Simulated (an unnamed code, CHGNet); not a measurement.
For WBr6 (R-3, No. 148; structure not from a measured cell), the machine-learned potential CHGNet-r²SCAN (trained on r²SCAN data) gives:

```
Quantity               Value
------------------  --------
lattice constant a   6.459 Å
c axis length       18.340 Å
```

Q: What does r²SCAN-D4 (unnamed code, plane waves, PAW) give for the same quantities?

A: 
- lattice constant a: 6.451 Å (drops by 0.1 %)
- lattice parameter c: 17.639 Å (falls by 3.8 %)

Changes are worked out from the printed values.

Unless a cell is named, each level is at its own relaxed cell (CHGNet-r²SCAN 31.55, r²SCAN-D4 30.27 Å³/atom).

Levels without +SOC leave out spin–orbit coupling, which shifts energies and cells of such heavy elements.

Caveats: the relaxation could not lower the start's symmetry, so the cell can be a saddle point above a distorted one (CHGNet-r²SCAN, r²SCAN-D4). The unnamed code's density-functional and Hartree–Fock values are scalar-relativistic unless marked +SOC, with PAW data made under PBE.
